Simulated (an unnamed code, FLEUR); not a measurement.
A FLEUR input for a self-consistent single point of BaTe (Fm-3m, 2 atoms in the cell) (DFT, PBE, all-electron FLAPW (FLEUR), scalar-relativistic valence):

Input of the input generator:

```
scf BaTe
&input film=f /
0.0000000000 6.4198626283 6.4198626283
6.4198626283 0.0000000000 6.4198626283
6.4198626283 6.4198626283 0.0000000000
1.0
1.0 1.0 1.0

2
56 0.0000000000 0.0000000000 0.0000000000
52 0.5000000000 0.5000000000 0.5000000000

&comp jspins=1 /
&kpt div1=6 div2=6 div3=6 gamma=t /
&end /
```

```xml
<?xml version="1.0" encoding="UTF-8" standalone="no"?>
<fleurInput fleurInputVersion="0.39">
   <comment>
      scf BaTe                                                                                            
   </comment>
   <calculationSetup>
      <cutoffs Kmax="3.8" Gmax="13.3" GmaxXC="13.3" numbands="0"/>
      <scfLoop itmax="60" minDistance="0.00001" maxIterBroyd="15" imix="Anderson" alpha="0.05" precondParam="0.0" spinf="2.0"/>
      <coreElectrons ctail="T" frcor="F" kcrel="0" coretail_lmax="0"/>
      <xcFunctional name="pbe" relativisticCorrections="F"/>
      <magnetism jspins="1"/>
      <soc l_soc="F" theta="0.0" phi="0.0" spav="F"/>
      <expertModes spex="0" secvar="F"/>
      <geometryOptimization l_f="T" forcealpha="1.0" forcemix="BFGS" epsdisp="0.00001" epsforce="0.00001"/>
      <ldaU l_linMix="F" mixParam="0.05" spinf="1.0"/>
   </calculationSetup>
   <cell>
      <bzIntegration valenceElectrons="26.0" mode="hist" fermiSmearingEnergy="0.00183747">
         <kPointListSelection listName="default-1"/>
         <!-- k-points included here -->
         <xi:include xmlns:xi="http://www.w3.org/2001/XInclude" href="kpts.xml"> </xi:include>
      </bzIntegration>
      <!-- symmetry operations included here -->
      <xi:include xmlns:xi="http://www.w3.org/2001/XInclude" href="sym.xml"> </xi:include>
      <bulkLattice scale="1.0">
         <bravaisMatrix>
            <row-1>    0.0000000000000000     6.4198626282999998     6.4198626282999998</row-1>
            <row-2>    6.4198626282999998     0.0000000000000000     6.4198626282999998</row-2>
            <row-3>    6.4198626282999998     6.4198626282999998     0.0000000000000000</row-3>
         </bravaisMatrix>
      </bulkLattice>
   </cell>
   <atomSpecies>
      <species name="Barium (Ba)" element="Ba" atomicNumber="56">
         <mtSphere radius="2.68" gridPoints="925" logIncrement="0.014"/>
         <atomicCutoffs lmax="10" lnonsphr="8"/>
         <electronConfig flipSpins="F">
            <coreConfig>(1s1/2) (2s1/2) (2p1/2) (2p3/2) (3s1/2) (3p1/2) (3p3/2) (4s1/2) (3d3/2) (3d5/2) (4p1/2) (4p3/2) (4d3/2) (4d5/2)</coreConfig>
            <valenceConfig>(5s1/2) (5p1/2) (5p3/2) (6s1/2)</valenceConfig>
         </electronConfig>
         <energyParameters s="6" p="6" d="5" f="4"/>
         <lo type="SCLO" l="0" n="5" eDeriv="0"/>
         <lo type="SCLO" l="1" n="5" eDeriv="0"/>
      </species>
      <species name="Tellurium (Te)" element="Te" atomicNumber="52">
         <mtSphere radius="2.68" gridPoints="925" logIncrement="0.014"/>
         <atomicCutoffs lmax="10" lnonsphr="8"/>
         <electronConfig flipSpins="F">
            <coreConfig>(1s1/2) (2s1/2) (2p1/2) (2p3/2) (3s1/2) (3p1/2) (3p3/2) (4s1/2) (3d3/2) (3d5/2) (4p1/2) (4p3/2)</coreConfig>
            <valenceConfig>(5s1/2) (4d3/2) (4d5/2) (5p1/2) (5p3/2)</valenceConfig>
            <stateOccupation state="(5p1/2)" spinUp="0.6666666666667" spinDown="0.6666666666667"/>
            <stateOccupation state="(5p3/2)" spinUp="1.3333333333333" spinDown="1.3333333333333"/>
         </electronConfig>
         <energyParameters s="5" p="5" d="5" f="4"/>
         <lo type="SCLO" l="2" n="4" eDeriv="0"/>
      </species>
   </atomSpecies>
   <atomGroups>
      <atomGroup species="Barium (Ba)">
         <relPos label="                   1">.0000000000 .0000000000 .0000000000</relPos>
         <force calculate="T" relaxXYZ="TTT"/>
      </atomGroup>
      <atomGroup species="Tellurium (Te)">
         <relPos label="                   2">1.000/2.000 1.000/2.000 1.000/2.000</relPos>
         <force calculate="T" relaxXYZ="TTT"/>
      </atomGroup>
   </atomGroups>
   <output dos="F" band="F" slice="F">
      <checks vchk="F" cdinf="F"/>
      <bandDOS minEnergy="-.5*Htr" maxEnergy="0.5*Htr" sigma="0.015" storeEVData="T"/>
      <vacuumDOS vacdos="F" integ="F" star="F" nstars="0" locx1="0.0" locy1="0.0" locx2="0.0" locy2="0.0" nstm="0" tworkf="0.0"/>
      <unfoldingBand unfoldBand="F" supercellX="1" supercellY="1" supercellZ="1"/>
      <plotting iplot="0" polar="F">
         <plot TwoD="T" vec1="  1.0  0.0  0.0" vec2="  0.0  1.0  0.0" vec3="  0.0  0.0  1.0" zero="  0.0  0.0  0.0" file="plot"/>
      </plotting>
      <chargeDensitySlicing numkpt="0" minEigenval="0.0" maxEigenval="0.0" nnne="0" pallst="F"/>
      <specialOutput eonly="F"/>
      <magneticCircularDichroism mcd="F" energyLo="-10.0" energyUp="0.0"/>
   </output>
  <!-- We include the file relax.xml here to enable relaxations (see documentation) -->
  <xi:include xmlns:xi="http://www.w3.org/2001/XInclude" href="relax.xml"> <xi:fallback/> </xi:include>
</fleurInput>
```

Write the same calculation as an input for the unnamed code.

This is the input that was run; spellings and numerical settings could be chosen otherwise.

Unnamed-code input:
```yaml
# BaTe
crystal:
  lattice:
    - [0.000000, 3.397245, 3.397245]
    - [3.397245, 0.000000, 3.397245]
    - [3.397245, 3.397245, 0.000000]
  atoms:
    - { symbol: Ba, position: [0.000000, 0.000000, 0.000000] }
    - { symbol: Te, position: [0.500000, 0.500000, 0.500000] }
basis:
  ecutwfc: 420.0
kpoints:
  mp_grid:
    grid: [6, 6, 6]
hamiltonian:
  xc: pbe
  pseudopotentials:
    paw: { folder: ./paw }
    kind: paw
scf:
  occupations:
    method: fermi_dirac
    width: 0.05
output:
  forces: true
  eigenvalues: true
  stress: true
```

Basis, cutoffs, solver keys and any potentials are the target program's own. This input uses DFT, PBE, plane waves, PAW files. Both were run: gap on the mesh 1.398 eV in FLEUR and 1.399 in the unnamed code.

On FLEUR: the starting cell comes from a database of computed structures (which also holds hypothetical and non-ambient phases and stackings), without a prior relaxation at this level. Its lattice was rescaled by a random factor within 2.5 % of one. For this run, on top of that: lattice scaled by 0.98. Spin-orbit coupling is off. Values depend on the basis (sphere radii, cutoffs, local orbitals), which need not be converged.

On the unnamed code: the starting cell comes from a database of computed structures (which also holds hypothetical and non-ambient phases and stackings), without a prior relaxation at this level. Its lattice was rescaled by a random factor within 2.5 % of one. For this run, on top of that: lattice scaled by 0.98. Spin-orbit coupling is off. With a pressure of about 4 GPa the cell is away from its equilibrium volume at this level.
